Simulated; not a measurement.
**A computed series for TeO2: response to strain**

Consider TeO2 (space group P2_12_12_1, No. 19; a = 4.996 Å, b = 4.999 Å, c = 7.653 Å). Axes: x, y, z lie along a, b, c of the conventional cell.

Strains are applied to the cell and any free atomic positions relax; under biaxial strain the out-of-plane vector relaxes too.

The values are results of PBE, no SOC, earlier PAW set, not measurements.

Candidates:
(a) isotropic strain +2.17 %
(b) biaxial strain +1.41 %, plane normal [001], relaxed out of plane
(c) tensor shear ε_xz = −1.53 %

For the base:

The smallest direct gap is 2.96 eV.

Problem. Order them by smallest direct gap, lowest first.

Solution. (a) isotropic strain +2.17 % (2.87 eV), (b) biaxial strain +1.41 %, plane normal [001], relaxed out of plane (2.91 eV), (c) tensor shear ε_xz = −1.53 % (2.95 eV)

Spin-orbit coupling, missing from the scalar runs, can matter with Te. Whether these cells are dynamically stable was not tested.
